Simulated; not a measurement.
One-dimensional NaCl body, 8 atoms a period

Levels: PBE (plane waves to 420 eV, PAW); r2SCAN (plane waves to 500 eV, PAW); HSE06 run with an electronic-structure code. Unmarked values and the geometry are of the first. Mesh 1×1×56. No spin polarisation. Periodic along z alone, with about 11 Å of vacuum beside it. A hypothetical model. It keeps the symmetry and period of its start, so it need not be a minimum against all distortions. The body is a rod cut from the rocksalt pattern, two by two atoms across, with Na and Cl alternating along the axis. HSE06 ran on a 1×1×4 mesh and at PBE's edge points. Buckling under compression is shut out by symmetry and the short period.

```
Property                                                                  Value
---------------------------------------------------------  --------------------
period along the axis (8 atoms)                                         5.347 Å
largest distance between nuclei across the axis                          4.17 Å
PBE gap                                                    5.16 eV, direct at Γ
electron mass along the axis (PBE)                                      0.59 mₑ
hole mass along the axis (PBE)                                           2.7 mₑ
valence and conduction edges under the vacuum level (PBE)      6.79 and 1.63 eV
r2SCAN gap at this geometry                                             6.05 eV
HSE06 gap at this geometry                                              6.40 eV
axial stiffness dF/dε                                                     27 nN
```

```
CELL_PARAMETERS angstrom
     14.00000     0.00000     0.00000
      0.00000    14.00000     0.00000
      0.00000     0.00000     5.34690
ATOMIC_POSITIONS crystal
  Na 0.40797 0.40797 0.00000
  Cl 0.39462 0.39462 0.50000
  Cl 0.39462 0.60538 0.00000
  Na 0.40797 0.59203 0.50000
  Cl 0.60538 0.39462 0.00000
  Na 0.59203 0.40797 0.50000
  Na 0.59203 0.59203 0.00000
  Cl 0.60538 0.60538 0.50000
```
